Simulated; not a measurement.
**ZnAu: response to strain**

The reference is ZnAu in the CsCl type structure (space group Pm-3m, No. 221; relaxed with 0.1 eV smearing).

```
ZnAu
1.0
    3.18677     0.00000     0.00000
    0.00000     3.18677     0.00000
    0.00000     0.00000     3.18677
Zn Au
1 1
Direct
  0.50000   0.50000   0.50000
  0.00000   0.00000   0.00000
```

Cartesian axes are those of the cell as printed.

Strains are applied to the cell and any free atomic positions relax.

Level of theory: PBE, spin-orbit coupling left out.

Notes on the quantities. energy relative to the base: free energy F; pressure: mean of the normal stresses, compression positive.

| case | energy relative to the base | pressure | shortest interatomic distance |
|---|---|---|---|
| base | 0 meV/atom | 0.0 GPa | 5.215 bohr |
| tensor shear ε_xy = +1.71 % | +2.7 meV/atom | 0.2 GPa | 5.156 bohr |
| tensor shear ε_xy = +0.86 % | +0.7 meV/atom | 0.0 GPa | 5.185 bohr |
| tensor shear ε_xy = +1.43 % | +1.9 meV/atom | 0.1 GPa | 5.166 bohr |
| tensor shear ε_xy = +2.00 % | +3.7 meV/atom | 0.2 GPa | 5.146 bohr |
| tensor shear ε_xy = +1.14 % | +1.2 meV/atom | 0.1 GPa | 5.176 bohr |
| tensor shear ε_xy = +0.29 % | +0.1 meV/atom | 0.0 GPa | 5.205 bohr |
| tensor shear ε_xy = +0.57 % | +0.3 meV/atom | 0.0 GPa | 5.196 bohr |

No phonon test of stability was made.
